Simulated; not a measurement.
Input and output of a self-consistent single point for MnS (Fm-3m, 2 atoms in the cell) (unnamed code).

Method: PBE, harder PAW files (source: dft) (plane waves; the unnamed code).

```yaml
crystal:
  lattice:
    - [0.00000, 2.61180, 2.61180]
    - [2.61180, 0.00000, 2.61180]
    - [2.61180, 2.61180, 0.00000]
  atoms:
    - { symbol: Mn, position: [0.00000, 0.00000, 0.00000], spin: 4.0 }
    - { symbol: S, position: [0.50000, 0.50000, 0.50000] }
```
(The spins are starting values, not results.)

Reference input (self-consistent single point, DFT, PBE, plane waves, harder PAW files (source: dft)): basis.ecutwfc = 720 eV; kpoints.mp_grid.grid = 9 9 9; hamiltonian.xc = pbe; hamiltonian.pseudopotentials = {kind: paw, source: dft}; magnetization.spin_polarized = true; scf.occupations.method = cold; scf.occupations.width = 0.05 eV. This run's input differs from it in these lines:

```diff
@@ -24,3 +24,3 @@
     method: cold
-    width: 0.05
+    width: 0.1
 output:
```

Output (repeated stretches shortened):

```
SCF iter   1: F=—  HF=-4801.864139 eV  |F-HF|=—  |Δ(HF+E_count)|=         —  Δρ=7.63e-2 (↑7.63e-2 ↓1.63e-2)  dr2=2.25e0  dr2_m=4.59e-1  M=4.533 μB ∫|m|=4.533 μB  β_m=0.30  ethr=3.10e-3  ⟨swp⟩=6.2  Hψ=7297  notcnv=0
Mixer restart at iter 1: flushing history
all-band conjugate gradients solve this SCF's bands
preconditioner: auto → Kerker (q_TF=auto, 2.498 Å⁻¹)
spin=Collinear: Kerker preconditioning applied to the charge; magnetization (m = ρ↑ − ρ↓) channel mixes plain (no charge-response kernel on spin).
   [... lines left out ...]
SCF iter   9: F=—  HF=-4801.816108 eV  |F-HF|=—  |Δ(HF+E_count)|=   1.32e-6  S|Δr|=    0.00e0  Δρ=3.54e-5 (↑3.54e-5 ↓1.55e-5)  dr2=7.16e-7  dr2_m=9.47e-8  M=4.737 μB ∫|m|=4.738 μB  β_m=0.84  ethr=2.90e-8  ⟨swp⟩=2.2  Hψ=1776  notcnv=0  defer=106
SCF iter  10: F=-4801.816109 eV  HF=-4801.816108 eV  |F-HF|=1.94e-8  |Δ(HF+E_count)|=   2.42e-7  S|Δr|=    0.00e0  Δρ=5.96e-6 (↑5.96e-6 ↓5.69e-6)  dr2=6.11e-8  dr2_m=1.98e-10  M=4.737 μB ∫|m|=4.738 μB  ethr=4.76e-10  ⟨swp⟩=5.7  Hψ=5314  notcnv=0
SCF 1 converged in 10 iterations: F = -4801.816109 eV  dr2 = 6.11e-8
Stability not checked (fill_not_monotonic)
Magnetization: 4.7370 μB (12.8685 up, 8.1315 down)
Absolute magnetization: 4.7371 μB (∫|ρ↑−ρ↓|, with the PAW one-centre terms)
Spin contamination: 0.0298 ħ² per cell (⟨S²⟩ above its minimum at these occupations)
Per-site moments (μB) at R_I (Å): [(4.232211967834531, 1.0773675000000003), (0.15096256061817653, 1.0773675000000003)]
Free energy (F): -4801.816109 eV
Internal energy: -4801.816216 eV  (E = F + TS)
E sigma→0 (E₀):  -4801.816144 eV
Entropy (-TS):   0.000107 eV (0.054 meV/atom)
Fermi energy:    10.543515 eV
   [... lines left out ...]
  atom   2  S     -0.00000000     0.00000000     0.00000000
--- Stress (GPa, compression-positive) ---
       -3.227942      -0.000000       0.000000
       -0.000000      -3.227942       0.000000
        0.000000      -0.000000      -3.227942
  P = ⅓ Tr σ = -3.2279 GPa (-32.279 kbar)
  The stress holds the Pulay correction. Without it, at fixed plane waves, as pw.x and ABINIT print it: P = -3.2480 GPa
```

The run converged in 10 iterations. Against the reference run the free energy stays essentially unchanged (within 1 meV/atom), the pressure goes from -3.44 to -3.23 GPa and the size of the net moment moves little (2.36 to 2.37 μB/atom).

The starting cell comes from a database of published, mostly measured structures (it also holds non-ambient and calculated ones), without a prior relaxation at this level. With one magnetic atom in the cell only a parallel order is possible, so this is a ferromagnetic state, metallic at this level; the ground state of rock-salt MnS is an antiferromagnetic insulator. With a pressure of about -3 GPa the cell is away from its equilibrium volume at this level. The unnamed code's pressure includes its estimate of the finite-basis (Pulay) stress.

Keys are those of the unnamed code.
